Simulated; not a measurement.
A self-consistent single point of ZnAl₂O₄ (Fd-3m, 14 atoms in the cell) with the unnamed code.

Level of theory: PBEsol+U, PAW files made with PBE (plane waves; the unnamed code).

```yaml
crystal:
  lattice:
    - [0.00000, 4.02477, 4.02477]
    - [4.02477, 0.00000, 4.02477]
    - [4.02477, 4.02477, 0.00000]
  atoms:
    - { symbol: Al, position: [0.62500, 0.12500, 0.62500] }
    - { symbol: Al, position: [0.12500, 0.62500, 0.62500] }
    - { symbol: Al, position: [0.62500, 0.62500, 0.12500] }
    - { symbol: Al, position: [0.62500, 0.62500, 0.62500] }
    - { symbol: Zn, position: [0.00000, 0.00000, 0.00000] }
    - { symbol: Zn, position: [0.25000, 0.25000, 0.25000] }
    - { symbol: O, position: [0.38900, 0.83300, 0.38900] }
    - { symbol: O, position: [0.41700, 0.86100, 0.86100] }
    - { symbol: O, position: [0.38900, 0.38900, 0.83300] }
    - { symbol: O, position: [0.86100, 0.41700, 0.86100] }
    - { symbol: O, position: [0.38900, 0.38900, 0.38900] }
    - { symbol: O, position: [0.86100, 0.86100, 0.86100] }
    - { symbol: O, position: [0.83300, 0.38900, 0.38900] }
    - { symbol: O, position: [0.86100, 0.86100, 0.41700] }
```

Reference input (self-consistent single point, DFT, PBEsol, plane waves, PAW files made with PBE): basis.ecutwfc = 420 eV; kpoints.mp_grid.grid = 4 4 4; hamiltonian.xc = pbesol; hamiltonian.pseudopotentials = {kind: paw} (the program's default PAW files); scf.occupations.method = gaussian; scf.occupations.width = 0.05 eV. This run's input differs from it in these lines:

Unnamed-code input:
```diff
@@ -31,2 +31,6 @@
     kind: paw
+  hubbard:
+    sites:
+      - { species: Zn, l: d, u_eff: 5.0 }
+    projectors: ortho-atomic
 scf:
```

Log, with long lists cut:

```
SCF iter   1: F=—  HF=-13168.452314 eV  |F-HF|=—  |Δ(HF+E_count)|=         —  Δρ=1.22e-1  dr2=1.37e1  ethr=3.10e-3  ⟨swp⟩=7.4  Hψ=2020  notcnv=0  defer=13
all-band conjugate gradients solve this SCF's bands
preconditioner: auto → Resta (q_TF=auto, 2.535 Å⁻¹)
SCF iter   2: F=—  HF=-13164.422221 eV  |F-HF|=—  |Δ(HF+E_count)|=    4.03e0  Δρ=3.68e-2  dr2=1.21e0  ethr=3.10e-3  ⟨swp⟩=3.1  Hψ=946  notcnv=0  defer=60
   [... lines left out ...]
SCF iter   6: F=—  HF=-13163.931333 eV  |F-HF|=—  |Δ(HF+E_count)|=   7.98e-4  Δρ=6.65e-4  dr2=2.45e-4  ethr=7.74e-6  ⟨swp⟩=2.0  Hψ=700  notcnv=0  defer=60
SCF iter   7: F=—  HF=-13163.931568 eV  |F-HF|=—  |Δ(HF+E_count)|=   2.35e-4  Δρ=9.35e-5  dr2=1.01e-5  ethr=2.92e-7  ⟨swp⟩=2.0  Hψ=553  notcnv=0  defer=60
SCF iter   8: F=—  HF=-13163.931580 eV  |F-HF|=—  |Δ(HF+E_count)|=   1.22e-5  Δρ=1.69e-5  dr2=4.07e-7  ethr=1.20e-8  ⟨swp⟩=2.0  Hψ=634  notcnv=0  defer=60
SCF iter   9: F=-13163.931580 eV  HF=-13163.931580 eV  |F-HF|=7.06e-10  |Δ(HF+E_count)|=   2.43e-7  Δρ=3.19e-6  dr2=8.92e-9  ethr=1.19e-10  ⟨swp⟩=14.8  Hψ=2634  notcnv=0
SCF 1 converged in 9 iterations: F = -13163.931580 eV  dr2 = 8.92e-9
Free energy (F): -13163.931580 eV
Internal energy: -13163.931580 eV  (E = F + TS)
E sigma→0 (E₀):  -13163.931580 eV
Fermi energy:    9.522331 eV
--- Forces (eV/Å), atoms counted from 1 ---
  atom   1  Al     0.00000000     0.00000000    -0.00000000
  atom   2  Al    -0.00000000    -0.00000000     0.00000000
  atom   3  Al     0.00000000     0.00000000    -0.00000000
  atom   4  Al     0.00000000    -0.00000000    -0.00000000
  atom   5  Zn     0.00000000     0.00000000     0.00000000
  atom   6  Zn     0.00000000    -0.00000000    -0.00000000
  atom   7  O      0.02966622    -0.02966622     0.02966622
  atom   8  O      0.02966622    -0.02966622    -0.02966622
  atom   9  O      0.02966622     0.02966622    -0.02966622
   [... lines left out ...]
--- Stress (GPa, compression-positive) ---
        3.641978      -0.000000      -0.000000
        0.000000       3.641978      -0.000000
        0.000000      -0.000000       3.641978
  P = ⅓ Tr σ = 3.6420 GPa (36.420 kbar)
  The stress holds the Pulay correction. Without it, at fixed plane waves, as pw.x and ABINIT print it: P = 3.1238 GPa
Occupation matrices written to occupation_matrices
```

The run converged in 9 iterations. Against the reference run the pressure goes from 3.32 to 3.64 GPa, the largest force goes from 0.099 to 0.051 eV/Å and the gap on the mesh goes from 4.090 to 4.282 eV.

The starting cell has typed, rounded lattice constants, without a prior relaxation at this level. Its lattice was rescaled by a random factor within 2.5 % of one. Spin polarisation is off. The U value is a test value. With a pressure of about 4 GPa the cell is away from its equilibrium volume at this level. The unnamed code's pressure includes its estimate of the finite-basis (Pulay) stress. Without the estimate this run gives 3.12 GPa.
